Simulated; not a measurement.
A structure of (Si,Ge)2N2O alloy cell GeN8O4Si7 (sinoite (Si2N2O type) start) off equilibrium:

```
CELL_PARAMETERS angstrom
      0.00040    -5.56962     0.00175
     -4.50911     2.78668    -4.92834
      4.50496     2.78603    -4.92492
ATOMIC_POSITIONS crystal
  Ge 0.21434 0.18652 0.54164
  Si 0.71592 0.68678 0.04173
  Si 0.26828 0.29326 0.94275
  Si 0.76064 0.78790 0.43666
  Si 0.21553 0.54679 0.18421
  Si 0.71496 0.03682 0.68980
  Si 0.26644 0.93777 0.28901
  Si 0.76789 0.43852 0.79430
  N  0.05991 0.96499 0.40268
  N  0.57103 0.47160 0.91428
  N  0.56815 0.65810 0.22360
  N  0.06725 0.15432 0.73696
  N  0.07270 0.41541 0.97340
  N  0.56901 0.91138 0.47215
  N  0.58189 0.22540 0.66466
  N  0.06976 0.73048 0.15105
  O  0.66156 0.88136 0.88515
  O  0.16272 0.40367 0.38500
  O  0.84770 0.63869 0.63953
  O  0.35886 0.14479 0.14598
```

Level of theory: PBE (plane waves to 420 eV, PAW). Spin–orbit coupling is left out. Its k-point mesh 5×4×4, Fermi–Dirac width 0.01 eV.

Problem. What forces act on the atoms (eV/Å, in the order given), and what is the pressure?

Solution. 
```tsv
atom	Fx	Fy	Fz
Ge1	-0.150	0.162	0.024
Si2	-0.222	0.136	0.074
Si3	0.170	-0.012	0.060
Si4	0.135	-0.147	0.077
Si5	0.233	0.047	0.065
Si6	0.115	0.103	-0.129
Si7	-0.152	-0.030	0.040
Si8	-0.102	-0.245	0.115
N9	0.052	-0.103	0.243
N10	-0.041	-0.098	0.064
N11	0.017	0.108	-0.072
N12	0.139	0.284	-0.058
N13	0.025	-0.086	0.038
N14	0.041	-0.113	-0.073
N15	0.004	-0.180	-0.152
N16	-0.003	0.057	-0.075
O17	-0.054	-0.163	-0.040
O18	-0.226	-0.067	-0.109
O19	-0.003	0.160	-0.050
O20	0.022	0.189	-0.042
```

Pressure: 0.40 GPa.
